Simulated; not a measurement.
Antifluorite K₂Te was calculated with PBEsol (plane waves, PAW).

Run with plane-wave cutoff 520 eV, 8×8×8 k mesh, Fermi–Dirac smearing 0.01 eV, scalar-relativistic PAW data made under PBE.

Computed at the level's own relaxed cell.

Q: What does this level give for the band gap, smallest direct gap on the k points sampled, bulk modulus and pressure derivative B′ of the bulk modulus?

A: 
band gap: 2.16 eV
smallest direct gap on the k points sampled: 2.23 eV
bulk modulus: 14.3 GPa
pressure derivative B′ of the bulk modulus: 4.5

Note: the relaxation could not lower the start's symmetry, so the cell can be a saddle point above a distorted one.

Spin–orbit coupling is not included; with these elements it can move the gap by several tenths of an eV or more.

Static lattice: no zero-point or thermal effects.
